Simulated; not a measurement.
We look at the formation energy of the neutral Te_Si + Te_i + V_Si in Si (diamond, Fd-3m). Reaction: 2 Te (P3₁21) + 126 Si (diamond) → cell A.

Cell A: a supercell of 128 sites of Si (diamond, Fd-3m) with one empty Si site amid 3 Si and 1 Te; Te on a Si site (3 Si at 2.58 Å and 1 Te at 3.26 Å); Te off the lattice sites (6 Si at 2.62–3.16 Å and 1 Te at 3.26 Å); the closest two of these centres, the empty site and the Te off the lattice sites, are 1.0 Å apart, the farthest 3.3 Å, so the defect amounts to two Te on neighbouring Si sites, one of them pushed off its site; spin state with PBE: run without spin, k-point mesh 2×2×2.
```
CELL_PARAMETERS angstrom
     15.33416     0.00000     0.00000
      7.66708    13.27977     0.00000
      7.66708     4.42659    12.52029
ATOMIC_POSITIONS crystal
  Si 0.00017 0.00007 0.99992
  Si 0.06194 0.06302 0.06287
  Si 0.99867 0.00106 0.25006
  Si 0.06253 0.06303 0.31143
  Si 0.00332 0.99882 0.49897
  Si 0.06254 0.06302 0.56309
  Si 0.99867 0.00106 0.75029
  Si 0.06193 0.06302 0.81226
  Si 0.99868 0.25020 0.00092
  Si 0.06254 0.31157 0.06288
  Si 0.99894 0.25037 0.25023
  Si 0.06090 0.31316 0.31301
  Si 0.99895 0.25037 0.50055
  Si 0.06254 0.31158 0.56309
  Si 0.99867 0.25021 0.75029
  Si 0.06026 0.31257 0.81363
  Si 0.00333 0.49911 0.99867
  Si 0.06254 0.56323 0.06289
  Si 0.99894 0.50069 0.25023
  Si 0.06254 0.56325 0.31142
  Si 0.00334 0.49912 0.49896
  Si 0.05693 0.56525 0.56511
  Si 0.99623 0.49974 0.75205
  Si 0.05689 0.56526 0.81281
  Si 0.99867 0.75043 0.00093
  Si 0.06193 0.81241 0.06288
  Si 0.99866 0.75045 0.25007
  Si 0.06026 0.81378 0.31244
  Si 0.99623 0.75220 0.49960
  Si 0.05689 0.81295 0.56512
  Si 0.99623 0.75220 0.75206
  Si 0.06025 0.81377 0.81364
  Si 0.24926 0.00056 0.00042
  Si 0.31398 0.06193 0.06178
  Si 0.24937 0.00193 0.24895
  Si 0.31236 0.06262 0.31255
  Si 0.24937 0.00194 0.49984
  Si 0.31399 0.06193 0.56239
  Si 0.24926 0.00056 0.74985
  Si 0.31171 0.06197 0.81320
  Si 0.24938 0.24910 0.00177
  Si 0.31237 0.31269 0.06248
  Si 0.24891 0.25049 0.25034
  Si 0.31237 0.31271 0.31254
  Si 0.24937 0.24910 0.49984
  Si 0.31031 0.31135 0.56376
  Si 0.24771 0.24989 0.75125
  Si 0.31030 0.31137 0.81466
  Si 0.24937 0.49999 0.00179
  Si 0.31399 0.56255 0.06178
  Si 0.24937 0.50000 0.24895
  Si 0.31030 0.56390 0.31121
  Si 0.24068 0.49729 0.49717
  Te 0.32166 0.55959 0.55944
  Si 0.24064 0.49733 0.76494
  Si 0.31029 0.56390 0.81468
  Si 0.24926 0.75000 0.00041
  Si 0.31171 0.81335 0.06183
  Si 0.24771 0.75139 0.24975
  Si 0.31030 0.81482 0.31122
  Si 0.24065 0.76510 0.49718
  Si 0.31030 0.81483 0.56375
  Si 0.24770 0.75138 0.75124
  Si 0.31171 0.81334 0.81319
  Si 0.50182 0.99931 0.99916
  Si 0.56263 0.06278 0.06264
  Si 0.49961 0.00106 0.24971
  Si 0.56263 0.06279 0.31203
  Si 0.50182 0.99931 0.49978
  Si 0.56205 0.06292 0.56315
  Si 0.49883 0.00096 0.75014
  Si 0.56205 0.06292 0.81196
  Si 0.49961 0.24985 0.00091
  Si 0.56264 0.31218 0.06264
  Si 0.49961 0.24987 0.24971
  Si 0.56146 0.31251 0.31236
  Si 0.49697 0.24905 0.49913
  Si 0.57385 0.27856 0.57384
  Si 0.49696 0.24906 0.75493
  Si 0.56146 0.31250 0.81377
  Si 0.50183 0.49993 0.99915
  Si 0.56206 0.56330 0.06276
  Si 0.49696 0.49928 0.24890
  Si 0.57385 0.57400 0.27839
  Te 0.58175 0.47287 0.47271
  Si 0.57387 0.57397 0.57383
  Si 0.49695 0.49927 0.75493
  Si 0.56205 0.56330 0.81194
  Si 0.49883 0.75029 0.00082
  Si 0.56205 0.81210 0.06278
  Si 0.49696 0.75508 0.24892
  Si 0.56146 0.81391 0.31236
  Si 0.49696 0.75507 0.49914
  Si 0.56205 0.81210 0.56315
  Si 0.49883 0.75029 0.75014
  Si 0.56038 0.81333 0.81319
  Si 0.74975 0.00035 0.00020
  Si 0.81255 0.06261 0.06246
  Si 0.74974 0.00036 0.24978
  Si 0.81133 0.06284 0.31301
  Si 0.74943 0.00120 0.50024
  Si 0.81766 0.05774 0.56234
  Si 0.74942 0.00121 0.74921
  Si 0.81133 0.06284 0.81288
  Si 0.74975 0.24992 0.00021
  Si 0.81135 0.31315 0.06269
  Si 0.74944 0.25048 0.25033
  Si 0.81174 0.31315 0.31300
  Si 0.75688 0.24328 0.49996
  Si 0.81175 0.31314 0.56219
  Si 0.74944 0.25048 0.74984
  Si 0.81134 0.31316 0.81289
  Si 0.74943 0.50039 0.00105
  Si 0.81767 0.56249 0.05758
  Si 0.75688 0.50011 0.24312
  Si 0.81174 0.56234 0.31299
  Si 0.75689 0.50011 0.49996
  Si 0.81768 0.56249 0.56233
  Si 0.74941 0.50039 0.74921
  Si 0.80894 0.56291 0.81411
  Si 0.74942 0.74936 0.00105
  Si 0.81134 0.81304 0.06269
  Si 0.74944 0.74999 0.25033
  Si 0.81133 0.81305 0.31301
  Si 0.74942 0.74936 0.50025
  Si 0.80894 0.81426 0.56276
  Si 0.74807 0.75077 0.75062
  Si 0.80894 0.81426 0.81412
```

Reference: Te (P3₁21), 3 atoms in the cell, k-point mesh 12×12×6 on the run's own vectors. Conventional cell: a = 4.316 Å, b = 4.316 Å, c = 5.967 Å, α = 90.00°, β = 90.00°, γ = 120.00°.

Reference: Si (diamond, Fd-3m), 128 atoms in the cell, the relaxed perfect crystal repeated, atoms not moved again, k-point mesh 2×2×2 on the run's own vectors.

Computed with an electronic-structure code (plane waves, PAW), the program's default PAW set, cutoff 420 eV, 500 eV for r2SCAN. The structures are at rest with PBE+D3(BJ), within the held lattices; other levels are single points on them. Neutral cells; Fermi-Dirac smearing of at most 0.05 eV in the solids, energies taken to zero width. The lattices are those relaxed with PBE+D3(BJ), so at other levels the solids can be strained, which adds to the spread. Larger cells are relaxed from a start prepared with the learned potential CHGNet, on a coarser mesh till forces fall under 0.03 eV/Å, which some starts already meet. A dispersion term (D3(BJ), or D4 for r2SCAN) was computed beside these levels and is taken off wherever the name lacks it. The PAW files were made for PBE and serve at the other functionals too. Space groups of crystals are read within 0.01 Å. Nuclei at rest; no vibrational terms. Cells are local rest points, mostly with their start's symmetry. The runs are scalar-relativistic, without spin-orbit coupling. No correction for cell size. Mesh and cell size may move defect energies by 0.1 eV or more.

Question: What value does r2SCAN+D4 give?

Answer: 3.41 eV, for 2 Te (P3₁21) + 126 Si (diamond) → cell A.

Question: What do the other levels give, and how wide is the spread?

Answer: 
```
Functional  value (eV)  less r2SCAN+D4
----------  ----------  --------------
PBE               3.31           -0.10
r2SCAN            3.54            0.13
```

The levels shown span 0.23 eV, from PBE (3.31) to r2SCAN (3.54).

The program is a first-principles code.
